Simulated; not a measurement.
# The (10-10) surface of WC-type WN in its 1x1 cell (cut with top plane W, bottom plane N), outermost plane spacing 0.83 Å in the ideal cut

Calculation: PBE (plane waves to 420 eV, PAW).

Model: 10-atom slab, N5W5, 10.8 Å thick at the start, 13x13x1 mesh, Fermi-Dirac 0.1 eV, dipole correction, all atoms relaxed; start symmetry kept, larger cells not searched; no spin, no spin-orbit, no U.

```yaml
surface energy (mean of two unlike faces): 1.36 J/m^2
surface energy before relaxation (mean of two unlike faces): 1.60 J/m²
work_function_of_the_top_face: 4.80 eV
energy_released_by_relaxation: 0.25 eV
cost: very roughly 8 core-minutes
```
